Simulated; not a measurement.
Electronic density of states of amorphous Si26O46, density 2.32 g/cm³, on a 2×2×2 Γ-centred mesh with a Gaussian width of 0.1 eV; energies count from the Fermi level, whose place inside the gap is arbitrary. Cell and mesh are small, so fine structure isn't converged. Computed with PBE, scalar-relativistic without spin-orbit coupling (plane waves to 420 eV, PAW). Sampling: a 2×2×2 Γ-centred mesh; Fermi-Dirac width 0.01 eV; collinear spin, started from moments on atoms (at the end a net moment of 0.0 μB, with unpaired spins of both signs, a broken-symmetry state; no other order was tried). The usual formal charges leave 12 electrons over, so the level spacing at the Fermi energy parts defect or band states and needn't be the band gap. In the spin-polarised cell the level spacing at the Fermi energy can part levels of unlike spin. At PBE the levels at both edges of the gap are localised (band-tail or defect states).

The cell was made by melting and quenching with the CHGNet potential and then relaxed with DFT. O atoms were pushed apart under 1.9 Å during the dynamics, to hinder bonds among them. The hot cell started wider than the set density and was brought back towards it in steps. It is the lowest in DFT energy of 2 quenches. It is a model cell: composition and starting density were chosen by hand, and all elements were melted together. No dispersion term was used. Its density ended at the set value. Cooling (nominally 590 K/ps over its main leg) ran many orders faster than in experiment, which tends to leave more defects and strain. One small periodic cell is one sample of the glass; other quenches scatter about these values. The volume was held where the preparation left it, at a PBE pressure of 0.0 GPa. Stress components on the final sampling reach 1.4 GPa.

```tsv
E - EF (eV)	states/(eV atom)
-12.00	0.23
-11.90	0.20
-11.80	0.18
-11.70	0.17
-11.60	0.16
-11.50	0.16
-11.40	0.18
-11.30	0.19
-11.20	0.15
-11.10	0.14
-11.00	0.16
-10.90	0.17
-10.80	0.25
-10.70	0.25
-10.60	0.17
-10.50	0.23
-10.40	0.24
-10.30	0.18
-10.20	0.18
-10.10	0.21
-10.00	0.20
-9.90	0.19
-9.80	0.24
-9.70	0.23
-9.60	0.22
-9.50	0.20
-9.40	0.22
-9.30	0.25
-9.20	0.22
-9.10	0.20
-9.00	0.32
-8.90	0.54
-8.80	0.66
-8.70	0.66
-8.60	0.62
-8.50	0.64
-8.40	0.63
-8.30	0.50
-8.20	0.39
-8.10	0.46
-8.00	0.42
-7.90	0.22
-7.80	0.09
-7.70	0.16
-7.60	0.18
-7.50	0.14
-7.40	0.18
-7.30	0.20
-7.20	0.22
-7.10	0.29
-7.00	0.22
-6.90	0.21
-6.80	0.31
-6.70	0.33
-6.60	0.40
-6.50	0.57
-6.40	0.61
-6.30	0.54
-6.20	0.55
-6.10	0.59
-6.00	0.65
-5.90	0.71
-5.80	0.72
-5.70	0.73
-5.60	0.74
-5.50	0.71
-5.40	0.71
-5.30	0.77
-5.20	0.82
-5.10	0.84
-5.00	0.87
-4.90	0.85
-4.80	0.85
-4.70	0.87
-4.60	0.94
-4.50	0.96
-4.40	0.92
-4.30	0.90
-4.20	0.84
-4.10	0.82
-4.00	0.79
-3.90	0.83
-3.80	0.84
-3.70	0.76
-3.60	0.57
-3.50	0.32
-3.40	0.19
-3.30	0.09
-3.20	0.01
-3.10	0.00
-3.00	0.00
-2.90	0.00
-2.80	0.00
-2.70	0.03
-2.60	0.08
-2.50	0.07
-2.40	0.07
-2.30	0.04
-2.20	0.08
-2.10	0.11
-2.00	0.05
-1.90	0.01
-1.80	0.00
-1.70	0.00
-1.60	0.00
-1.50	0.01
-1.40	0.06
-1.30	0.06
-1.20	0.03
-1.10	0.07
-1.00	0.10
-0.90	0.08
-0.80	0.02
-0.70	0.00
-0.60	0.00
-0.50	0.01
-0.40	0.04
-0.30	0.07
-0.20	0.02
-0.10	0.00
0.00	0.00
0.10	0.00
0.20	0.02
0.30	0.07
0.40	0.05
0.50	0.01
0.60	0.01
0.70	0.04
0.80	0.11
0.90	0.17
1.00	0.08
1.10	0.01
1.20	0.00
1.30	0.00
1.40	0.00
1.50	0.00
1.60	0.00
1.70	0.00
1.80	0.03
1.90	0.11
2.00	0.11
2.10	0.03
2.20	0.00
2.30	0.01
2.40	0.02
2.50	0.02
2.60	0.06
2.70	0.08
2.80	0.10
2.90	0.13
3.00	0.16
3.10	0.14
3.20	0.13
3.30	0.18
3.40	0.19
3.50	0.17
3.60	0.16
3.70	0.16
3.80	0.17
3.90	0.19
4.00	0.17
4.10	0.20
4.20	0.22
4.30	0.23
4.40	0.26
4.50	0.27
4.60	0.32
4.70	0.34
4.80	0.29
4.90	0.28
5.00	0.32
5.10	0.34
5.20	0.38
5.30	0.42
5.40	0.49
```

The level spacing at the Fermi energy on this mesh is 0.62 eV; the broadening fills part of it in the curve.
